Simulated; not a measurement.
The structure below was relaxed with PBE, no SOC, at pressure 30 GPa.

Space group Fm-3m (No. 225); a = 4.3602 Å, b = 4.3602 Å, c = 4.3602 Å, α = 90.00°, β = 90.00°, γ = 90.00°

```csv
atom,site,symmetry,x,y,z
C,4a,m-3m,0.0000,0.0000,0.0000
Ta,4b,m-3m,0.5000,0.5000,0.5000
```

### Question
Write out a cell with all atoms.

### Answer
```
TaC
1.0
    4.36019     0.00000     0.00000
    0.00000     4.36019     0.00000
    0.00000     0.00000     4.36019
C Ta
4 4
Direct
  0.00000   0.00000   0.00000
  0.00000   0.50000   0.50000
  0.50000   0.00000   0.50000
  0.50000   0.50000   0.00000
  0.50000   0.00000   0.00000
  0.50000   0.50000   0.50000
  0.00000   0.00000   0.50000
  0.00000   0.50000   0.00000
```
This is the conventional cell.

Load acts through the strain it causes; cell and atoms are relaxed under it. No symmetry-breaking start was tried, so stability is untested. Competing phases were not computed. The final runs are not spin-polarised. The cell is TaC in the rock salt structure (space group Fm-3m, No. 225), after this change: pressure 30 GPa.
